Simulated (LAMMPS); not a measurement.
An MD run on a melt made from SiC (zinc blende), 1000 atoms, at 1600 K and 0 GPa, brought to that temperature within a few picoseconds.

Level of theory: classical MD, pair style gw, file SiC.gw; code LAMMPS.

| angle (°) | probability per degree, C-Si-C |
|---|---|
| 43.50 | 0.0000 |
| 46.50 | 0.0001 |
| 49.50 | 0.0004 |
| 52.50 | 0.0005 |
| 55.50 | 0.0005 |
| 58.50 | 0.0004 |
| 61.50 | 0.0001 |
| 64.50 | 0.0001 |
| 67.50 | 0.0001 |
| 70.50 | 0.0004 |
| 73.50 | 0.0014 |
| 76.50 | 0.0035 |
| 79.50 | 0.0069 |
| 82.50 | 0.0099 |
| 85.50 | 0.0120 |
| 88.50 | 0.0136 |
| 91.50 | 0.0151 |
| 94.50 | 0.0164 |
| 97.50 | 0.0178 |
| 100.5 | 0.0171 |
| 103.5 | 0.0186 |
| 106.5 | 0.0195 |
| 109.5 | 0.0198 |
| 112.5 | 0.0209 |
| 115.5 | 0.0199 |
| 118.5 | 0.0195 |
| 121.5 | 0.0175 |
| 124.5 | 0.0158 |
| 127.5 | 0.0140 |
| 130.5 | 0.0115 |
| 133.5 | 0.0089 |
| 136.5 | 0.0076 |
| 139.5 | 0.0056 |
| 142.5 | 0.0043 |
| 145.5 | 0.0034 |
| 148.5 | 0.0025 |
| 151.5 | 0.0019 |
| 154.5 | 0.0015 |
| 157.5 | 0.0012 |
| 160.5 | 0.0009 |
| 163.5 | 0.0006 |
| 166.5 | 0.0005 |
| 169.5 | 0.0004 |
| 172.5 | 0.0003 |
| 175.5 | 0.0001 |
| 178.5 | 0.0000 |

The data show:
- state found: slow or partial motion within 60 ps, no clear phase
- most common C-Si-C angle: in the 3° bin centred on 112.5° (mean of all 110°)

Caution: enthalpy drifts during the constant-pressure average: a transition or slow ageing; fluctuation values are void. In the 60 ps at fixed volume that followed, the mean pressure was −1.9 GPa, not the 0 GPa that was set. Caution: 1600 K is far below the temperatures at which SiC melts or decomposes, so this is a rapidly quenched, disordered network, not an equilibrium liquid.
